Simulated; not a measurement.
Substrate model: Mo(110), 3x3 cell, 3 layers, lowest layer fixed; cell 9.4 x 8.1 Å at 55°; about 4 Å thick over the host's atoms, 9 atoms held. All values below come from PBE-D3(BJ) (plane waves to 420 eV, PAW). Sampling: 4x4x1 k points. The slab states were run without spin polarisation. No Hubbard U. A thicker slab, a larger cell or a denser mesh can move such energies by a tenth of an eV or more. Each barrier is the height of the path's top over the relaxed end it is counted from (climbing-image NEB, finished by a saddle search where needed); no vibrational corrections are included. The top of this path has two imaginary modes (115i and 100i cm⁻¹), so it is a second-order saddle and not a true transition state: a lower route should exist, and the heights are upper bounds to the barriers. The ends were relaxed from one prepared geometry each.

The reaction: F adatom hops from the site above a surface Mo, the lower of the two ends, to the site near above Mo of a lower layer.

Relaxed start, atoms near the reaction:

```csv
atom,x (Å),y (Å),z (Å)
Mo(0),4.685,6.637,5.294
Mo(3),10.959,2.210,5.304
Mo(6),12.515,4.428,5.294
Mo(9),7.838,6.632,5.290
Mo(10),9.396,6.646,3.154
Mo(12),4.685,2.223,5.290
Mo(15),6.261,4.427,5.599
Mo(16),7.831,4.428,3.149
Mo(18),10.956,6.646,5.303
Mo(21),7.837,2.218,5.294
Mo(22),9.395,2.210,3.156
Mo(24),9.400,4.427,5.293
Mo(25),10.958,4.428,3.157
F(a0),6.262,4.426,7.498
```

### Question
What does the calculation give for this step?

### Answer
The path's top, a second-order saddle, lies 0.15 eV above the start and 0.14 eV above the end, so the true barriers should be lower. The reaction energy is +0.01 eV.

### Question
How long are the bonds that change, at the top of the path?

### Answer
```json
[
 {"pair": "Mo(24)-F(a0)", "start (Å)": "3.83", "top (Å)": "2.87", "end (Å)": "2.20"}
]
```
